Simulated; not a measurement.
System: FeB (Cmcm, No. 63; start mp-1007881; another space group than a measured phase of this formula). Method: PBE (plane waves, PAW).

Numerical settings: plane-wave cutoff 500 eV, spin-polarised start, scalar-relativistic PAW data made under PBE.

Cell (relaxed at this level):

```xyz
4
Lattice="1.4461 -3.7599 0.0000 1.4461 3.7599 0.0000 0.0000 0.0000 2.9456" Properties=species:S:1:pos:R:3 pbc="T T T"
Fe     1.4461    -2.6861     2.2092
Fe     1.4461     2.6861     0.7364
B      1.4461    -0.5215     2.2092
B      1.4461     0.5215     0.7364
```

Q: Give the computed magnetic moment (largest site, within a sphere).

A: 
* **magnetic moment (largest site, within a sphere)**: 1.40 μB

Note: the magnetic order was assumed, not searched for or taken from measurement; the relaxation could not lower the start's symmetry, so the cell can be a saddle point above a distorted one.

Moments are spin moments.

The computed numbers hold no vibrational or temperature effects.

Cost on a shared machine: around 4 core-minutes (rough).

A start named mp-… is a Materials Project structure, which can be a computed phase never made.
